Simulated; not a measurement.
Base system: Rb in the bcc (W type) structure (space group Im-3m, No. 229).

```cif
data_Rb2
_chemical_formula_sum 'Rb2'
_space_group_name_H-M_alt 'Im-3m'
_space_group_IT_number 229
_space_group_name_Hall '-I 4 2 3'
_cell_length_a 5.74846
_cell_length_b 5.74846
_cell_length_c 5.74846
_cell_angle_alpha 90.000
_cell_angle_beta 90.000
_cell_angle_gamma 90.000
loop_
_atom_site_label
_atom_site_type_symbol
_atom_site_symmetry_multiplicity
_atom_site_Wyckoff_symbol
_atom_site_fract_x
_atom_site_fract_y
_atom_site_fract_z
_atom_site_occupancy
Rb1 Rb 2 a 0.00000 0.00000 0.00000 1
```
(The calculation used a cell of 1 atom; values per cell refer to that cell.)

The other end (x = 1) is Li in the bcc (W type) structure (space group Im-3m, No. 229): 21.03 Å³/atom, gap zero.

Calculations: r2SCAN, PAW, 500 eV (without spin-orbit coupling).

Base values:

```
Item                Value
---------------  --------
Volume per atom  94.98 Å³
```

Now apply this change: a fraction x = 0.75 of the Rb sites is given to Li, ordered in a cell of 4 atoms (starting symmetry R-3m) and fully relaxed.

Tabulated Pauling electronegativity and covalent radius: Rb 0.82, 2.20 Å; Li 0.98, 1.28 Å.

Starting cell:

```
CELL_PARAMETERS angstrom
     -2.14568     2.14568     2.14568
     -2.14568    -6.43703     2.14568
      6.43703     2.14568     2.14568
ATOMIC_POSITIONS crystal
  Li 0.00000 0.00000 0.00000
  Li 0.50000 0.50000 0.00000
  Rb 0.00000 0.50000 0.50000
  Li 0.50000 0.00000 0.50000
```

Question: Predict the new mixing energy.

Answer: The mixing energy comes out as +0.24 eV/atom (to 0.01 eV only: unlike meshes or grids).

Question: What happens to the volume per atom?

Answer: The volume per atom falls by 59.30 Å³ (94.98 Å³ → 35.68 Å³).

Each cell is one ordered arrangement of few atoms, which overstates ordering effects compared with a random alloy. Whether these cells are dynamically stable was not tested.
